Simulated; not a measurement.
Consider FeAs2 (space group Pnnm, No. 58; a = 5.244 Å, b = 5.906 Å, c = 2.841 Å; non-magnetic). Axes: x, y, z lie along a, b, c of the conventional cell.

Computed with PBEsol, PAW, 420 eV (no spin-orbit coupling).

Modification: uniaxial strain ε_yy = −0.98 %, all other strain components held at zero, atoms relaxed at fixed cell.

Problem. Predict the stress tensor and what it implies for the stiffness.

Solution. Stress of the strained cell less that of the base (GPa, compression positive):
```
   0.89    0.00    0.00
   0.00    3.99    0.00
   0.00    0.00    0.37
```

Then −Δσ_ii/ε with ε = -0.0098 gives relaxed-ion elastic constants: C22 ≈ 408 GPa, C12 ≈ 91 GPa and C23 ≈ 37 GPa.

Stability against distortions was not tested. Seeded moments were not kept for the base. The final runs are not spin-polarised.
